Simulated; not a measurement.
Step 2 of the relaxation of Ag interstitial in graphite, charge 0: positions (Å) and forces (eV/Å). All values below come from PBE-D3(BJ), PAW (plane waves to 420 eV). 3×3×4 Γ-centred k-points, no spin polarisation. The relaxation began from host sites, with small random moves. Other starts of this defect can end lower.

```
65
Lattice="9.8597 0.0000 0.0000 -4.9298 8.5387 0.0000 0.0000 0.0000 6.7497" Properties=species:S:1:pos:R:3:forces:R:3 pbc="T T T"
C      0.0220     0.0090     1.8539   -0.6116   -2.4065   -0.0666
C      0.0000     0.0008     4.9420   -0.6180   -2.8562   -1.7290
C      0.0221     1.4035     1.8810   -0.7285    2.2333    0.7167
C      1.2224     0.7264     4.9428    3.1166   -2.0723   -1.8469
C     -1.2387     2.1606     1.8531    0.2339   -1.3053    0.0240
C     -1.2241     2.1396     4.9009   -2.7352   -0.2912   -1.2965
C     -1.2402     3.5805     1.8130    0.4754   -0.3622    0.0646
C     -0.0383     2.8686     4.9231    2.9223    1.6319   -1.5164
C     -2.4610     4.2699     1.7655   -0.5706    0.3584   -0.0290
C     -2.4688     4.2759     4.9821    0.1984   -0.6174   -0.0636
C     -2.4590     5.6946     1.7562    0.0015   -0.0749   -0.0593
C     -1.2388     4.9822     4.9810    0.1171    0.7999    0.0170
C     -3.6894     6.4056     1.7677   -0.1386   -0.9482   -0.0465
C     -3.7027     6.3998     4.9868   -0.1841    0.0322    0.0238
C     -3.6783     7.8000     1.8115   -0.5449    1.5583    0.0878
C     -2.4655     7.1188     4.9842   -0.0604   -0.6235    0.0415
C      2.4508     0.0035     1.7984    1.3555   -0.0048    0.0505
C      2.4931    -0.0236     4.9601   -1.5695    1.4759    0.1349
C      2.4724     1.4426     1.8368   -0.0038   -0.7257   -0.1885
C      3.6978     0.7110     4.9744    0.2251   -0.1867    0.0388
C      1.2498     2.1637     1.8748   -0.0616   -1.0383    0.0609
C      1.2707     2.1384     4.9238   -0.8151    1.3735   -1.6746
C      1.2227     3.5618     1.8373    0.5908    1.2236   -0.1009
C      2.4925     2.8337     4.9331   -0.5355    1.4297    0.2953
C     -0.0053     4.2908     1.8116    0.2808   -0.7605   -0.0556
C      0.0032     4.3093     4.9527   -0.9957   -1.6062    0.1253
C      0.0114     5.6936     1.7574   -0.4370    0.5215   -0.0094
C      1.2296     4.9787     4.9753    0.5281    0.5455    0.0363
C     -1.2312     6.4050     1.7493    0.2803    0.0949   -0.0375
C     -1.2354     6.4100     4.9920   -0.0605   -0.3701    0.0506
C     -1.2254     7.8283     1.7515   -0.5983    0.2883    0.0122
C     -0.0014     7.1125     4.9900   -0.1984    0.1474    0.0587
C      4.9336     0.0021     1.7469   -0.0620   -0.1260   -0.0585
C      4.9242    -0.0040     4.9861    0.2094    0.0705   -0.0241
C      4.9347     1.4196     1.7477   -0.1215    0.2890   -0.0461
C      6.1526     0.7094     4.9599   -0.4529    0.4799    0.0884
C      3.7034     2.1351     1.7724    0.1452    0.1949    0.0187
C      3.7015     2.1364     4.9667    0.4919   -0.4798    0.0468
C      3.7058     3.5618     1.7623   -0.1990   -0.1177   -0.0342
C      4.9322     2.8454     4.9891   -0.1393    0.2621    0.0315
C      2.4734     4.2733     1.7799   -0.3839   -0.1667    0.0132
C      2.4641     4.2766     4.9691    0.1766   -0.7496   -0.0392
C      2.4712     5.6945     1.7591   -0.0596    0.0216   -0.0546
C      3.6935     4.9804     4.9868    0.0702   -0.1035    0.0420
C      1.2392     6.4025     1.7503    0.1399    0.1564   -0.0311
C      1.2268     6.4021     4.9866    0.3320   -0.0056   -0.0072
C      1.2367     7.8304     1.7490   -0.6366   -0.4731   -0.0647
C      2.4581     7.1136     4.9620   -0.3199    0.0090    0.0731
C      7.3738    -0.0074     1.7844    2.0136   -0.1225    0.0889
C      7.3607     0.0011     4.9262    1.0159   -0.8711    0.1913
C      7.4025     1.4095     1.8122   -0.7055    1.0881   -0.2121
C      8.6124     0.6688     4.9041   -1.0655    1.3652   -1.1403
C      6.1582     2.1432     1.7508    0.6000   -0.6936    0.1601
C      6.1528     2.1383     4.9756    0.6517   -0.2377   -0.1294
C      6.1637     3.5580     1.7526    0.0994    0.1811   -0.0850
C      7.3935     2.8492     4.9391   -0.3932    0.0795    0.2207
C      4.9342     4.2738     1.7451    0.0366   -0.1279   -0.0205
C      4.9305     4.2695     4.9934   -0.1934   -0.0744    0.0457
C      4.9342     5.6886     1.7589    0.1710    0.3001   -0.0578
C      6.1597     4.9791     4.9980   -0.0209    0.1960    0.0270
C      3.7058     6.4092     1.7653    0.1172   -0.7798   -0.0435
C      3.6952     6.4015     4.9750   -0.7868   -0.1569   -0.0046
C      3.7112     7.8050     1.8021   -0.6602    1.7026    0.0867
C      4.9081     7.0867     4.9607    1.5140    1.2433    0.1670
Ag     0.0394     1.4423     6.4761   -0.4423    0.1822    7.6359
```

The cell's energy here lies 1.97 eV above the relaxed end, reached after 21 steps.
